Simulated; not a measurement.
The parent structure is BN in the zinc blende structure (space group F-43m, No. 216; a = 3.6051 Å). Axes: x, y, z lie along the cube axes.

The values are results of PBEsol (plane waves to 420 eV, PAW, no spin-orbit coupling), earlier PAW set, not measurements.

Before the change:

| Item | Result |
|---|---|
| Band gap | 4.29 eV |

Perturbation: a free-standing slab of 6 layers (12 atoms, 2 a layer) is cut normal to [110], with 15 Å of vacuum and the in-plane cell held at bulk.

### Question
What happens to the gap character, band gap, change of the spacing d23 from its bulk value of 1.275 Å and change of the spacing d12 from its bulk value of 1.275 Å?

### Answer
The gap character is indirect, Γ → X; the band gap shrinks by 1.93 eV to 2.36 eV; the change of the spacing d23 from its bulk value of 1.275 Å amounts to +4.1 %; the change of the spacing d12 from its bulk value of 1.275 Å comes out as -12.1 %.

No phonon test of stability was made. Labels are those of the standard path for the cell's own space group.

The program is an electronic-structure code.
